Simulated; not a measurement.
## How far PBE and PBEsol part for hypothetical diamond Cr, 2 layers

Consider Cr in the diamond structure (space group Fd-3m, No. 227; a = 5.095 Å; non-magnetic; a hypothetical phase, not in the database extracts checked). Axes: x, y, z lie along the cube axes.

(Cell as relaxed with PBE.)

Levels (PAW): PBE (420 eV, scalar-relativistic without spin-orbit coupling); PBEsol (420 eV, no spin-orbit coupling).

Each level relaxes its own structure.

```
base                      PBE    PBEsol
-------------------  --------  --------
volume per atom      16.53 Å³  15.70 Å³
lattice parameter a   5.095 Å   5.008 Å
band gap                 zero      zero
```

Perturbation: a free-standing slab of 2 layers (4 atoms, 2 a layer) is cut normal to [110], with 15 Å of vacuum and the in-plane cell held at bulk. The slab is computed as non-magnetic.

```json
[
 {"quantity": "excess energy per area of both faces (slab less bulk energy over the cell's area: twice a surface energy) (uncertain by up to 0.04 J/m²)", "PBE": "1.86 J/m²", "PBEsol": "?"},
 {"quantity": "shortest interatomic distance", "PBE": "2.113 Å", "PBEsol": "?"},
 {"quantity": "band gap", "PBE": "zero", "PBEsol": "?"}
]
```

### Question
What does PBEsol give?

### Answer

- excess energy per area of both faces (slab less bulk energy over the cell's area: twice a surface energy) (uncertain by up to 0.04 J/m²), PBEsol: 2.18 J/m²
- shortest interatomic distance, PBEsol: 2.087 Å
- band gap, PBEsol: zero

PBE's excess energy per area of both faces lies 0.32 J/m² below PBEsol's; PBE's shortest interatomic distance lies 0.0254 Å above PBEsol's (1.2 %); the two agree on the band gap. Neither level is exact; PBEsol is the comparison here, not a measurement.

The excess energy carries the mismatch between the slab's and the bulk's meshes. Stability against distortions was not tested. Seeded moments were not kept for the base. The final runs are not spin-polarised, and no moments were tried on the slabs: a magnetic slab could lie lower, which would change the excess energies and distances.
